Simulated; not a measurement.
Consider Fe in the bcc (W type) structure (space group Im-3m, No. 229; a = 2.865 Å; ferromagnetic). Axes: x, y, z lie along the cube axes.

Method: DFT with r2SCAN, PAW potentials and a 500 eV plane-wave cutoff, spin-orbit coupling left out, earlier PAW set.

Before the change:

The shortest interatomic distance comes out as 2.481 Å and the largest site moment is 2.79 μB.

Modification: a free-standing slab of 7 layers (7 atoms, 1 a layer) is cut normal to [110], with 15 Å of vacuum and the in-plane cell held at bulk.

Q: What happens to the shortest interatomic distance, largest site moment, excess energy per area of both faces, change of the spacing d12 from its bulk value of 2.026 Å and change of the spacing d23 from its bulk value of 2.026 Å?

A: The shortest interatomic distance falls by 0.028 Å to 2.453 Å; the largest site moment rises by 0.15 μB, from 2.79 μB to 2.94 μB; the excess energy per area of both faces (slab less bulk energy over the cell's area: twice a surface energy) is 5.0 J/m² (uncertain by up to 0.2 J/m²); the change of the spacing d12 from its bulk value of 2.026 Å amounts to -1.7 %; the change of the spacing d23 from its bulk value of 2.026 Å amounts to 0.0 %.

Bulk and slab were both run ferromagnetic, the order of real bcc iron. Slab and bulk use different k-meshes, which limits the precision of the excess energy. Whether these cells are dynamically stable was not tested.
